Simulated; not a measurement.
**Response to strain in LiNbO3**

Consider LiNbO$_{3}$ (space group R-3c, No. 167; a = 5.182 Å, c = 13.648 Å (hexagonal axes)). This is the paraelectric high-temperature phase, kept centrosymmetric here, not the ferroelectric R3c ground state. Axes: x lies along a and z along c of the hexagonal cell.

Strains are applied to the cell and any free atomic positions relax; under biaxial strain the out-of-plane vector relaxes too; under stress the whole cell relaxes.

Method: PBEsol, no spin-orbit coupling.

Notes on the quantities. energy relative to the base: free energy F.

```json
[
 {"case": "base", "band gap": "2.55 eV", "volume per atom": "10.58 Å³", "smallest direct gap": "2.65 eV", "energy relative to the base": "0 meV/atom"},
 {"case": "biaxial strain −2.70 %, plane normal [001], relaxed out of plane", "band gap": "2.59 eV", "volume per atom": "10.24 Å³", "smallest direct gap": "2.76 eV", "energy relative to the base": "+14 meV/atom"},
 {"case": "biaxial strain −0.79 %, plane normal [001], relaxed out of plane", "band gap": "2.57 eV", "volume per atom": "10.48 Å³", "smallest direct gap": "2.68 eV", "energy relative to the base": "+1.2 meV/atom"},
 {"case": "uniaxial stress, 0.5 GPa compression along z", "band gap": "2.56 eV", "volume per atom": "10.57 Å³", "smallest direct gap": "2.65 eV", "energy relative to the base": "0.0 meV/atom"}
]
```

Beyond what the load breaks, stability against distortions was not tested.
